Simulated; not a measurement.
Start from TiC in the rock salt structure (space group Fm-3m, No. 225; a = 4.3330 Å; relaxed with 0.1 eV smearing). Axes: x, y, z lie along the cube axes.

Method: Kohn–Sham DFT with the PBE functional, run with PAW and 420 eV plane waves, spin-orbit coupling left out.

The change: the cell is compressed by 4.88 % along x with no lateral relaxation; the atoms relax in the strained cell.

Task: Predict the stress tensor and what it implies for the stiffness.

Result: Stress of the strained cell less that of the base (GPa, compression positive):
```
   32.7     0.0     0.0
    0.0     6.4     0.0
    0.0     0.0     6.4
```

Then −Δσ_ii/ε with ε = -0.0488 gives secant stiffness values (nonlinear terms included at this strain): C11 ≈ 670 GPa, C12 ≈ 132 GPa and C13 ≈ 132 GPa.

As a check, the harmonic strain energy −½ V₀ Δσ:ε is 51 meV/atom; the computed energy rise is 46 meV/atom.

Stability against distortions was not tested. All final runs are without spin polarisation.
